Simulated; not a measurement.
What biaxial strain +1.00 %, plane normal [001], relaxed out of plane does to HfS2

Base system: HfS$_{2}$ in the CdI2 type structure (space group P-3m1, No. 164; a = 3.5475 Å, c = 5.5768 Å; layered, stacked along the Cartesian z axis). Axes: x lies along a and z along c of the hexagonal cell.

Modification: biaxial strain +1.00 %, plane normal [001], relaxed out of plane (Cartesian); in-plane vectors clamped, the third vector and the atoms free.

All numbers come from DFT with PBEsol-D3(BJ), PAW potentials and a 420 eV plane-wave cutoff, no SOC. Settings: 11×11×6 k-points, 0.05 eV Fermi–Dirac smearing.

The volume per atom goes up by 0.33 Å³ to 20.59 Å³ and the space group stays P-3m1 (No. 164). The shortest interatomic distance grows by 0.007 Å, from 2.516 Å to 2.523 Å and the pressure (mean of the normal stresses, compression positive) falls by 1.143 GPa (0.01 GPa → -1.14 GPa). The band gap grows by 0.077 eV to 0.52 eV and the gap character stays indirect, Γ → L. The smallest direct gap grows by 0.06 eV, from 1.50 eV (at L) to 1.56 eV (now at Γ, where it was 1.62 eV before the strain) and the width of the top valence band falls by 0.03 eV (2.39 eV → 2.36 eV). The hole mass changes from 0.18 mₑ along c, 3.0 mₑ across (at Γ) to 0.19 mₑ out of plane, 2.7 mₑ in plane (at Γ) and the valence-band top at Γ (three highest levels, from the VBM) becomes 0.00, -0.37, -0.37 eV (base: 0.00, -0.29, -0.29 eV). The out-of-plane strain comes out as -0.36 % and the ratio −ε⊥/ε∥ amounts to 0.36. The mean in-plane stress (compression positive) comes out as -1.7 GPa.

With Hf present, leaving out spin-orbit coupling can change the band edges. Masses are band curvatures over ±0.01 Å⁻¹ around the edge. No phonon test of stability was made.
